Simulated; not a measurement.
Functionals compared on a F vacancy (middle of the slab) in a 3x3 cell of the 1x1 (100) surface of rock-salt LiF (cut with top plane F + Li), in the program (plane waves, PAW). The structure was relaxed with PBE; the other rows are single points on it, each with its references at the same level. Cutoff 420 eV (500 eV for r2SCAN). The points keep PBE's geometry, so the relaxation of a polaron and the settling of charge on one site are left out. HSE06 used the coarser mesh 2x2x1.

Set-up: 71 atoms, 6.1 Å thick at the start (thin: gaps and levels are the slab's own); mesh 3x3x1; 0.01 eV smearing; dipole correction on; 18 atoms held, the rest relaxed; held to the start's symmetry, so lower structures may exist; spin-polarised from one start with parallel moments (other orders not tried), ending with about 1.0 μB a cell; orders that need a larger cell were not tried, no spin-orbit, no U. These notes are the PBE run's. r2SCAN: The program's check for a lower electronic state was not made. HSE06: The program's check for a lower electronic state was not made.

A dash marks a value that is undefined for that row or was read on another mesh.

```json
[
 {"functional": "PBE", "formation energy (eV)": "6.92", "gap of the slab on its k-mesh (eV)": "1.14", "highest filled level below the top vacuum level (eV)": "2.00", "magnetic moment of the cell (μB)": "1.00"},
 {"functional": "r2SCAN", "formation energy (eV)": "(withheld)", "gap of the slab on its k-mesh (eV)": "(withheld)", "highest filled level below the top vacuum level (eV)": "(withheld)", "magnetic moment of the cell (μB)": "1.00"},
 {"functional": "HSE06", "formation energy (eV)": "7.21", "gap of the slab on its k-mesh (eV)": "–", "highest filled level below the top vacuum level (eV)": "–", "magnetic moment of the cell (μB)": "1.00"}
]
```

Question: Some entries are withheld; supply them.

Answer: 
- r2SCAN, formation energy (eV): 7.43
- r2SCAN, gap of the slab on its k-mesh (eV): 1.61
- r2SCAN, highest filled level below the top vacuum level (eV): 2.09

The program is a quantum-chemistry and plane-wave code.
